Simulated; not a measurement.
Take SiS₂ (space group Ibam, No. 72; a = 6.366 Å, b = 11.113 Å, c = 5.593 Å; made of chains) as the base. Axes: x, y, z lie along a, b, c of the conventional cell.

The values are results of DFT with PBE, PAW potentials and a 420 eV plane-wave cutoff, spin-orbit coupling left out, not measurements.

For the base:

| Item | Result |
|---|---|
| Band gap | 3.10 eV |

Modification: uniaxial strain ε_xx = +4.05 %, all other strain components held at zero, atoms relaxed at fixed cell.

**Question.** Estimate the effect on the band gap.

**Answer.** The band gap goes up by 0.04 eV, from 3.10 eV to 3.14 eV.

**Question.** Predict the new energy relative to the base.

**Answer.** The energy hardly moves.

**Question.** Predict the new largest internal atomic displacement.

**Answer.** The largest internal atomic displacement amounts to 0.046 Å.

Whether these cells are dynamically stable was not tested. No dispersion term is included, though the crystal is made of layers, chains or molecules, so its spacings can come out too wide.
